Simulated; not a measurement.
**What Nb → Y does to Nb**

Consider Nb in the bcc (W type) structure (space group Im-3m, No. 229; a = 3.272 Å).

It is then changed as follows: full substitution Nb → Y, then cell and atoms are relaxed.

Method: PBEsol, PAW, cutoff 420 eV, spin-orbit coupling left out. k-mesh 16×16×16 (Γ-centred); smearing 0.05 eV (Fermi–Dirac), for the changed cell.

| quantity | base | changed | shift |
|---|---|---|---|
| volume per atom | 17.52 Å³ | 31.37 Å³ | +13.85 Å³ |
| lattice parameter a | 3.272 Å | 3.974 Å | +0.7014 Å |
| space group | Im-3m (No. 229) | Im-3m (No. 229) | – |
| shortest interatomic distance | 2.834 Å | 3.441 Å | +0.607 Å |
| band gap | zero | zero | – |

Final structure:

```xyz
1
Lattice="-1.9868 1.9868 1.9868 1.9868 -1.9868 1.9868 1.9868 1.9868 -1.9868" Properties=species:S:1:pos:R:3 pbc="T T T"
Y      0.0000     0.0000     0.0000
```

Whether these cells are dynamically stable was not tested. Bcc Y is the high-temperature phase of yttrium, which is hcp at room temperature; the cell here is a static one, without thermal expansion. The base started in P-1 and relaxed to Im-3m at this level. All final runs are without spin polarisation. Elemental yttrium is a paramagnet, without magnetic order.
